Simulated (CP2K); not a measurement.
**Short convergence ladders for the (001) slab of PbI2 (cut from a parent of space group no. 164; 3 atoms in the cell)**

```yaml
crystal:
  lattice:
    - [4.58280, 0.00000, 0.00000]
    - [-2.29140, 3.96882, 0.00000]
    - [0.00000, 0.00000, 17.76000]
  atoms:
    - { symbol: Pb, position: [0.00000, 0.00000, 0.50000] }
    - { symbol: I, position: [0.33333, 0.66667, 0.60586] }
    - { symbol: I, position: [0.66667, 0.33333, 0.39414] }
```

Base method: PBE, GPW, DZVP-MOLOPT-SR-GTH basis, GTH-PBE potentials (GTH_POTENTIALS) run with CP2K.

Base settings: CUTOFF = 400 Ry; REL_CUTOFF = 60 Ry; SMEAR/METHOD = FERMI_DIRAC; ELECTRONIC_TEMPERATURE = 116.05 K; KPOINTS/SCHEME = MONKHORST-PACK 3 3 1; XC_FUNCTIONAL = PBE; Pb/BASIS_SET = DZVP-MOLOPT-SR-GTH; Pb/POTENTIAL = GTH-PBE-q4; I/BASIS_SET = DZVP-MOLOPT-SR-GTH; I/POTENTIAL = GTH-PBE-q7.

**The vacuum**

The mesh stays at the base's, so the ladder's end is converged at best in this setting alone. It has one k-point across the vacuum, so at the smallest vacuums, where neighbouring layers couple, the gap and energy also miss the dispersion along that direction.

Only quantities that move along the ladder and can be compared are tabulated; forces are left out, as grid noise moves with the cell.

```tsv
vacuum between outermost atoms (Å)	free energy less the last step's (meV/atom)	gap on the mesh (eV)
3.0	-15.43	2.823
4.0	-14.71	2.939
5.0	-4.44	2.779
6.0	-0.91	2.728
7.0	-0.02	2.712
8.0	0.03	2.708
10.0	0.00	2.708
12.0	0.00	2.708
14.0	0.00	2.708
17.0	0.00	2.708
20.0	0.00	2.708
25.0	0.00	2.708
30.0	0.00	2.708
```

Smallest vacuum between outermost atoms (Å) that holds the gap on the mesh within 0.01 eV of the last step, with all finer ones: 7.0; the step before is off by 0.021 eV.

Smallest vacuum between outermost atoms (Å) that holds the free energy within 2 meV/atom of the last step, with all finer ones: 6.0; the step before is off by 4.4 meV/atom.

Two neighbours can agree and both be off: 3.0 and 4.0 differ by 0.73 meV/atom in the free energy, yet lie about 15 meV/atom from the last step.

**The k-point mesh**

Moved along: GAMMA_CENTERED.

Only quantities that move along the ladder and can be compared are tabulated.

```csv
KPOINTS/SCHEME,free energy less the last step's (meV/atom),largest difference of a force vector from the last step's (eV/Å),gap on the mesh (eV)
MONKHORST-PACK 2 2 1,78.74,0.242,2.898
MONKHORST-PACK 3 3 1,1.96,0.029,2.708
MONKHORST-PACK 4 4 1,2.15,0.002,2.674
MONKHORST-PACK 5 5 1,0.96,0.002,2.589
MONKHORST-PACK 6 6 1,0.27,0.001,2.572
MONKHORST-PACK 7 7 1,0.06,0.000,2.568
MONKHORST-PACK 8 8 1,0.01,0.000,2.554
MONKHORST-PACK 10 10 1,0.00,0.000,2.555
MONKHORST-PACK 11 11 1,0.00,0.000,2.564
MONKHORST-PACK 13 13 1,0.00,0.000,2.564
MONKHORST-PACK 16 16 1,0.00,0.000,2.554
```

Coarsest KPOINTS/SCHEME that holds the free energy within 0.5 meV/atom of the last step, with all finer ones: MONKHORST-PACK 6 6 1; the step before is off by 0.96 meV/atom.

Coarsest KPOINTS/SCHEME that holds the forces within 0.01 eV/Å of the last step, with all finer ones: MONKHORST-PACK 4 4 1; the step before is off by 0.029 eV/Å.

The gap on the mesh jumps up and down from mesh to mesh; it is no smooth measure of convergence.

On the base run: the starting cell has typed, rounded lattice constants, without a prior relaxation at this level. The slab is cut from that crystal, and its faces are unrelaxed. Its lattice was rescaled by up to half a per cent. Spin-orbit coupling is off. Spin polarisation is off, which suits this slab: it is a single closed-shell I-Pb-I layer, and the cut between layers breaks no covalent or ionic bonds. Values carry the incompleteness of an atom-centred basis. Another mesh or the band path of this cell gives a smaller gap, so this value is not converged in the mesh.
